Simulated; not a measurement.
A run: V3Si with a change (strain tensor (xx, yy, zz, yz, xz, xy) = (+1.62, −0.72, +0.35, +0.04, +0.12, +0.09) %); PBEsol, PAW, 420 eV (no spin-orbit coupling).

Input:

Input:
```yaml
crystal:
  lattice:
    - [4.7248364981, 0.0041845629, 0.0055794172]
    - [0.0041845629, 4.616037862, 0.0018598057]
    - [0.0055794172, 0.0018598057, 4.6657876657]
  atoms:
    - { symbol: V, position: [0.25, 0, 0.5] }
    - { symbol: V, position: [0.75, 0, 0.5] }
    - { symbol: V, position: [0, 0.5, 0.25] }
    - { symbol: V, position: [0, 0.5, 0.75] }
    - { symbol: V, position: [0.5, 0.25, 0] }
    - { symbol: V, position: [0.5, 0.75, 0] }
    - { symbol: Si, position: [0, 0, 0] }
    - { symbol: Si, position: [0.5, 0.5, 0.5] }
basis: { ecutwfc: 420, ecutrho_ratio: 4, xc_grid: 2, fft_grid_basis: typed }
kpoints: { mp_grid: { grid: [10, 10, 10] } }
hamiltonian:
  xc: pbesol
  dispersion: none
  pseudopotentials: { kind: paw }
scf: { occupations: { method: fermi_dirac, width: 0.05 }, convergence: { dr2_threshold: 0.0000000008 } }
relax: { f_tol: 0.005, max_steps: 50 }
output: { forces: true, stress: true }
checkpoint: { write: state.ck, write_every: 1000 }
```

Output (explanatory and most iteration lines left out):

```
Relaxation: its limit of steps is 50 (relax.max_steps)
Pseudopotential: V, paw, valence charge 13
Pseudopotential: Si, paw, valence charge 4
Crystal: 8 atoms, lattice volume = 101.761 Å³
Basis set: ecut = 420 eV, 1969 PW (Γ), exchange–correlation on 64×64×64 points (8 copies of the dense FFT grid, shifted against one another)
Bands: 52, of which v1, the nominal top of the filled ones, is band 43 counted from 1 (42 counted from 0)
Symmetry: 2 space group operations
Space group: P-1 (ITA 2), of the structure as read, at distance tolerance 4.7e-5 Å
k-points: 504 of 1000
Functional: x = pbesol(κ = 0.804, μ = 0.12345679012345678), c = pbesol(β = 0.046)
SCF iter   1: F=—  HF=-18558.873931 eV  |F-HF|=—  |Δ(HF+E_count)|=         —  Δρ=9.32e-3  dr2=5.24e-2  ethr=1.77e-3  ⟨swp⟩=6.6  Hψ=94480  notcnv=0  defer=55
SCF iter   2: F=—  HF=-18558.858870 eV  |F-HF|=—  |Δ(HF+E_count)|=   1.51e-2  Δρ=3.43e-3  dr2=7.05e-3  ethr=6.09e-5  ⟨swp⟩=2.2  Hψ=41758  notcnv=0  defer=637
SCF 1 converged in 8 iterations: F = -18558.857217 eV  dr2 = 1.33e-10
relax step   1: F+E_penalty+E_count = -18558.85721663 eV  Δ(F+E_penalty+E_count) = +0.000e0 eV  max|allowed force component| = 2.600e-1 eV/Å  Δτ_max = 0.0000 Å  (8 SCF iters, accepted)
Crystal: 8 atoms, lattice volume = 101.761 Å³
SCF iter   1: F=—  HF=-18558.860926 eV  |F-HF|=—  |Δ(HF+E_count)|=         —  Δρ=1.06e-3  dr2=2.71e-3  ethr=3.07e-6  ⟨swp⟩=1.1  Hψ=64622  notcnv=0  defer=623
SCF iter   2: F=—  HF=-18558.860639 eV  |F-HF|=—  |Δ(HF+E_count)|=   2.86e-4  Δρ=5.95e-4  dr2=9.67e-4  ethr=3.07e-6  ⟨swp⟩=1.0  Hψ=25583  notcnv=0  defer=623
SCF 2 converged in 7 iterations: F = -18558.860790 eV  dr2 = 1.71e-10
relax step   2: F+E_penalty+E_count = -18558.86079027 eV  Δ(F+E_penalty+E_count) = -3.574e-3 eV  max|allowed force component| = 2.252e-1 eV/Å  Δτ_max = 0.0049 Å  (7 SCF iters, accepted)
Crystal: 8 atoms, lattice volume = 101.761 Å³
SCF iter   1: F=—  HF=-18558.891334 eV  |F-HF|=—  |Δ(HF+E_count)|=         —  Δρ=7.26e-3  dr2=1.25e-1  ethr=1.61e-3  ⟨swp⟩=3.2  Hψ=52200  notcnv=0  defer=562
SCF iter   2: F=—  HF=-18558.877539 eV  |F-HF|=—  |Δ(HF+E_count)|=   1.38e-2  Δρ=4.06e-3  dr2=4.49e-2  ethr=1.46e-4  ⟨swp⟩=1.6  Hψ=30699  notcnv=0  defer=549
SCF 3 converged in 9 iterations: F = -18558.868661 eV  dr2 = 3.03e-11
relax step   3: F+E_penalty+E_count = -18558.86866061 eV  Δ(F+E_penalty+E_count) = -7.870e-3 eV  max|allowed force component| = 1.102e-1 eV/Å  Δτ_max = 0.0351 Å  (9 SCF iters, accepted)
Crystal: 8 atoms, lattice volume = 101.761 Å³
SCF iter   1: F=—  HF=-18558.872155 eV  |F-HF|=—  |Δ(HF+E_count)|=         —  Δρ=2.31e-3  dr2=1.26e-2  ethr=1.56e-4  ⟨swp⟩=2.1  Hψ=47724  notcnv=0  defer=564
SCF iter   2: F=—  HF=-18558.870720 eV  |F-HF|=—  |Δ(HF+E_count)|=   1.43e-3  Δρ=1.30e-3  dr2=4.64e-3  ethr=1.47e-5  ⟨swp⟩=1.0  Hψ=30252  notcnv=0  defer=560
SCF 4 converged in 7 iterations: F = -18558.870098 eV  dr2 = 5.01e-10
relax step   4: F+E_penalty+E_count = -18558.87009794 eV  Δ(F+E_penalty+E_count) = -1.437e-3 eV  max|allowed force component| = 2.159e-2 eV/Å  Δτ_max = 0.0116 Å  (7 SCF iters, accepted)
Crystal: 8 atoms, lattice volume = 101.761 Å³
SCF iter   1: F=—  HF=-18558.869920 eV  |F-HF|=—  |Δ(HF+E_count)|=         —  Δρ=3.94e-4  dr2=3.66e-4  ethr=4.21e-6  ⟨swp⟩=2.0  Hψ=44994  notcnv=0  defer=554
SCF iter   2: F=—  HF=-18558.869877 eV  |F-HF|=—  |Δ(HF+E_count)|=   4.32e-5  Δρ=2.22e-4  dr2=1.34e-4  ethr=4.26e-7  ⟨swp⟩=1.0  Hψ=30243  notcnv=0  defer=554
SCF 5 converged in 6 iterations: F = -18558.870167 eV  dr2 = 5.46e-10
relax step   5: F+E_penalty+E_count = -18558.87016728 eV  Δ(F+E_penalty+E_count) = -6.933e-5 eV  max|allowed force component| = 1.520e-3 eV/Å  Δτ_max = 0.0019 Å  (6 SCF iters, accepted)
SCF converged after 6 iterations
Free energy (F): -18558.870167 eV
Internal energy: -18558.771526 eV  (E = F + TS)
E sigma→0 (E₀):  -18558.820847 eV
Entropy (-TS):   -0.098641 eV (-12.330 meV/atom)
Fermi energy:    16.049017 eV
--- Forces (eV/Å), atoms counted from 1 ---
  atom   1  V     -0.00042610     0.00016580     0.00022771
  atom   2  V      0.00042610    -0.00016580    -0.00022771
  atom   3  V     -0.00061913    -0.00003405     0.00152035
  atom   4  V      0.00061913     0.00003405    -0.00152035
  atom   5  V      0.00073738    -0.00122773    -0.00015807
  atom   6  V     -0.00073738     0.00122773     0.00015807
  atom   7  Si     0.00000000     0.00000000     0.00000000
  atom   8  Si     0.00000000     0.00000000     0.00000000
--- Stress (GPa, compression-positive) ---
       -3.278740      -0.139978      -0.210934
       -0.139978      -1.286670      -0.044930
       -0.210934      -0.044930      -2.797764
  P = ⅓ Tr σ = -2.4544 GPa (-24.544 kbar)
--- Relaxed structure (5 steps of the walk, 5 accepted, 0 SCFs on fresh bases) ---
  atoms:
    - { symbol: V, position: [0.2478715469544041, 0.00041492250593498225, 0.49954695676131017] }
    - { symbol: V, position: [0.7521284530455958, -0.00041492250593498257, 0.5004530432386898] }
    - { symbol: V, position: [0.00036973768926043543, 0.4998206761719992, 0.25647824789624163] }
    - { symbol: V, position: [-0.0003697376892604355, 0.5001793238280007, 0.7435217521037581] }
    - { symbol: V, position: [0.4997495511831302, 0.2457581331942391, 0.0001402337155847679] }
    - { symbol: V, position: [0.5002504488168698, 0.7542418668057607, -0.00014023371558476822] }
    - { symbol: Si, position: [0.0, 0.0, 0.0] }
    - { symbol: Si, position: [0.49999999999999983, 0.49999999999999994, 0.5] }
```

Without a gap, meshes like the base's 10×10×10 leave anisotropic stresses uncertain by several tenths of a GPa, and small strain energies with them. Stability against distortions was not tested. All final runs are without spin polarisation. The cell was made from V$_{3}$Si in the A15 (Cr3Si type) structure (space group Pm-3n, No. 223) by this change: strain tensor (xx, yy, zz, yz, xz, xy) = (+1.62, −0.72, +0.35, +0.04, +0.12, +0.09) %.
